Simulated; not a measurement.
## A computed series for AgCl: response to strain

Start from AgCl in the rock salt structure (space group Fm-3m, No. 225).

```yaml
crystal:
  lattice:
    - [0.00000, 2.80575, 2.80575]
    - [2.80575, 0.00000, 2.80575]
    - [2.80575, 2.80575, 0.00000]
  atoms:
    - { symbol: Ag, position: [0.00000, 0.00000, 0.00000] }
    - { symbol: Cl, position: [0.50000, 0.50000, 0.50000] }
```

Cartesian axes are those of the cell as printed.

Strains are applied to the cell and any free atomic positions relax; under biaxial strain the out-of-plane vector relaxes too.

Method: PBE, PAW, 420 eV (scalar-relativistic without spin-orbit coupling).

Notes on the quantities. pressure: mean of the normal stresses, compression positive; energy relative to the base: free energy F.

```json
[
 {"change": "base", "band gap": "0.92 eV", "pressure": "0.00 GPa", "smallest direct gap": "2.88 eV", "energy relative to the base": "0 meV/atom"},
 {"change": "biaxial strain −2.50 %, plane normal [001], relaxed out of plane", "band gap": "0.74 eV", "pressure": "0.86 GPa", "smallest direct gap": "2.95 eV", "energy relative to the base": "+4.1 meV/atom"},
 {"change": "biaxial strain −2.00 %, plane normal [001], relaxed out of plane", "band gap": "0.78 eV", "pressure": "0.65 GPa", "smallest direct gap": "2.94 eV", "energy relative to the base": "+2.5 meV/atom"},
 {"change": "biaxial strain −1.50 %, plane normal [001], relaxed out of plane", "band gap": "0.81 eV", "pressure": "0.45 GPa", "smallest direct gap": "2.93 eV", "energy relative to the base": "+1.3 meV/atom"},
 {"change": "biaxial strain −0.50 %, plane normal [001], relaxed out of plane", "band gap": "0.89 eV", "pressure": "0.14 GPa", "smallest direct gap": "2.90 eV", "energy relative to the base": "+0.1 meV/atom"},
 {"change": "biaxial strain +1.00 %, plane normal [001], relaxed out of plane", "band gap": "0.86 eV", "pressure": "-0.22 GPa", "smallest direct gap": "2.86 eV", "energy relative to the base": "+0.5 meV/atom"},
 {"change": "biaxial strain +1.50 %, plane normal [001], relaxed out of plane", "band gap": "0.84 eV", "pressure": "-0.31 GPa", "smallest direct gap": "2.86 eV", "energy relative to the base": "+1.0 meV/atom"},
 {"change": "biaxial strain +2.00 %, plane normal [001], relaxed out of plane", "band gap": "0.82 eV", "pressure": "-0.39 GPa", "smallest direct gap": "2.85 eV", "energy relative to the base": "+1.8 meV/atom"},
 {"change": "biaxial strain +2.50 %, plane normal [001], relaxed out of plane", "band gap": "0.80 eV", "pressure": "-0.46 GPa", "smallest direct gap": "2.85 eV", "energy relative to the base": "+2.6 meV/atom"},
 {"change": "biaxial strain +3.00 %, plane normal [001], relaxed out of plane", "band gap": "0.78 eV", "pressure": "-0.53 GPa", "smallest direct gap": "2.84 eV", "energy relative to the base": "+3.7 meV/atom"}
]
```

No phonon test of stability was made.
